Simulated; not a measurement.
# CaSe, response to strain

Take CaSe in the rock salt structure (space group Fm-3m, No. 225) as the base.

```
CaSe
1.0
    0.00000     2.93425     2.93425
    2.93425     0.00000     2.93425
    2.93425     2.93425     0.00000
Ca Se
1 1
Cartesian
  0.00000   0.00000   0.00000
  2.93425   2.93425   2.93425
```

Cartesian axes are those of the cell as printed.

Strains are applied to the cell and any free atomic positions relax; under biaxial strain the out-of-plane vector relaxes too.

The values are results of PBEsol/PAW, scalar-relativistic without spin-orbit coupling, not measurements.

Candidates:
(a) biaxial strain −2.50 %, plane normal [001], relaxed out of plane
(b) biaxial strain +1.00 %, plane normal [001], relaxed out of plane
(c) biaxial strain −0.50 %, plane normal [001], relaxed out of plane
(d) biaxial strain +0.50 %, plane normal [001], relaxed out of plane
(e) biaxial strain +1.50 %, plane normal [001], relaxed out of plane

Problem. Order them by out-of-plane strain, highest first.

Solution. (a) biaxial strain −2.50 %, plane normal [001], relaxed out of plane (+0.82 %), (c) biaxial strain −0.50 %, plane normal [001], relaxed out of plane (+0.15 %), (d) biaxial strain +0.50 %, plane normal [001], relaxed out of plane (-0.16 %), (b) biaxial strain +1.00 %, plane normal [001], relaxed out of plane (-0.32 %), (e) biaxial strain +1.50 %, plane normal [001], relaxed out of plane (-0.48 %)

No phonon test of stability was made.
